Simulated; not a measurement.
# Migration barriers: interstitial Li in theta Al2O3, charge state +1

System: interstitial Li in theta Al2O3 (charge state +1). Calculation: PBE, PAW (plane waves to 420 eV).

Cell of 120 host sites held at the relaxed PBE lattice; the Γ point alone; Fermi-Dirac width 0.01 eV, spin-restricted; finite-size errors left in. Static, classical nuclei. The host's phase is taken as given; its stability against other phases was not computed. The charge state is imposed; whether it is stable for some Fermi level was not computed. Sites that were not tried may lie lower.

Barriers: single points on a 2×2×2 k-point mesh shifted by half a step at the bands' geometries.

```tsv
Route	Start site over the lowest site run (eV)	Hop (Å)	Forward barrier (eV)	Backward barrier (eV)	Neighbours at the start	Neighbours at the saddle	Saddle order	Forward, on the band's own sampling (eV)
a direct jump of one Li atom	0.55	2.95	0.08	0.08	2 Al at 2.06; 2 O at 1.86, 3 O at 2.01, O at 2.01 Å	2 O at 1.69, O at 2.19, O at 2.20 Å	inconclusive, on a symmetry element	0.07
```

Paths come from nudged elastic bands with a climbing image.  A band can be held on a symmetry element, so unchecked saddle points there may be too high. A further band (a direct jump of one Li atom, 1.55 Å) gave 0.34 eV forward on its own sampling, 0.34 eV above the lowest site run, but the program flagged this barrier as in doubt, so it is not taken as a result.

The whole set of runs took around 1.6 core-hours (rough).
